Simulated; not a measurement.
Given:

```yaml
crystal:
  lattice:
    - [0.00000, 2.54733, 2.54733]
    - [2.55869, 0.00000, 2.54733]
    - [2.55869, 2.54733, 0.00000]
  atoms:
    - { symbol: Hf, position: [0.00000, 0.00000, 0.00000] }
    - { symbol: O, position: [0.25000, 0.25000, 0.25000] }
    - { symbol: O, position: [0.75000, 0.75000, 0.75000] }
```

No spin polarisation.

The values are results of DFT with PBE, PAW potentials and a 420 eV plane-wave cutoff, no spin-orbit coupling, not measurements. k-mesh 11×11×11 (Γ-centred); smearing 0.05 eV (Fermi–Dirac).

Problem. Predict the band gap and gap character.

Solution. The band gap is 3.72 eV and the gap character is direct at X.

With Hf present, leaving out spin-orbit coupling can change the band edges. Load acts through the strain it causes; cell and atoms are relaxed under it. Stability under load was not tested beyond the relaxation. The cell was made from HfO$_{2}$ in the fluorite structure (space group Fm-3m, No. 225) by this change: uniaxial stress, 2 GPa tension along x. This is not the structure that HfO2 has at room temperature and ambient pressure.
